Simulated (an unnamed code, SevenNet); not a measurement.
How the equilibrium lattice constant a of Be₅Au (F-43m, No. 216) moves with the method

No measured value is used here.

```
level (code)         value (Å)
-------------------  ---------
SevenNet-0               6.124
LDA (unnamed code)             6.010
PBE (unnamed code)             6.113
PBE+SOC (unnamed code)         6.106
PBEsol (unnamed code)          6.072
PBEsol+SOC (unnamed code)      6.065
PBE-D3(BJ) (unnamed code)      6.012
PBE-D4 (unnamed code)          6.067
rVV10 (unnamed code)           6.123
r²SCAN (unnamed code)          6.097
HSE06 (unnamed code)           6.089
PBE0 (unnamed code)            6.090
```

Density-functional levels without +SOC have no spin–orbit coupling. PBE-D4: a distance lies near a switch of the dispersion term, which can move the cell. Cutoffs and k meshes differ between the levels. The unnamed code's density-functional and Hartree–Fock values are scalar-relativistic unless marked +SOC, with PAW data made under PBE.

Machine-learned potentials (SevenNet-0) are trained on DFT data: a solid inside that data is no test of them.

The unnamed code is a first-principles code.
